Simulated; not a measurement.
RbBr (Fm-3m), PBEsol, rigid bands: N_c = 5.81e18 cm⁻³ at 300 K and an electron conductivity mass of 0.375 mₑ.

Q: For 1e16 electrons per cm³ at 300 K, place the Fermi level, estimate the Seebeck coefficient of a parabolic band with constant τ, and give mobility and conductivity for τ = 10 fs.

A: The level lies k_BT ln(N_c/n) = 0.165 eV below the conduction-band minimum. S ≈ −(k_B/e)[ln(N_c/n) + 5/2] = -764 μV/K, against -761 μV/K from the full bands (mean over directions). μ = eτ/m = 46.9 cm²/(V·s) and σ = neμ = 0.0751 S/cm. τ is assumed, not computed.

Band transport and this doping are assumed; polarons and phonon drag are left out. Spin-orbit coupling is left out.

Formula and space group known from diffraction (Crystallography Open Database), not checked to be the room-temperature form: RbBr (Fm-3m).
